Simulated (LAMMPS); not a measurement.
Dislocations in W (bcc), in cylinders with a held elastic rim.

Level of theory: classical force field (static), pair style eam/alloy, file W_zhou.eam.alloy (LAMMPS).

| dislocation | core energy (logarithmic fit to the energy within a radius, taken at one Burgers vector's length) | energy factor K | critical stress |
|---|---|---|---|
| 1/2<111> edge | 0.74 eV/Å | 222 GPa | between 0.126 and 0.141 GPa |
| 1/2<111> mixed | 0.74 eV/Å | 216 GPa | between 971 and 1090 MPa |
| 1/2<111> screw | 0.44 eV/Å | 160 GPa | between 3780 and 4240 MPa |
| <100>{110} edge | 1.18 eV/Å | 219 GPa | between 3780 and 4240 MPa |

Caution: a held rim pushes back on a moving core: stresses under about 20 MPa are upper bounds.
